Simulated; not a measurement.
Base system: InPd in the CsCl type structure (space group Pm-3m, No. 221; a = 3.306 Å; relaxed with 0.1 eV smearing). Axes: x, y, z lie along the cube axes.

Method: PBE (plane waves to 420 eV, PAW, without spin-orbit coupling).

Base values:

| Item | Result |
|---|---|
| Pressure | 0.0 GPa |

Perturbation: uniaxial strain ε_zz = −1.50 %, all other strain components held at zero; the atoms relax in the strained cell.

Task: Predict the new pressure and energy relative to the base.

Result: The pressure (mean of the normal stresses, compression positive) goes from zero to 1.7 GPa; the energy rises by 1.7 meV/atom.

Stability against distortions was not tested. The final runs are not spin-polarised.

The program is an electronic-structure code.
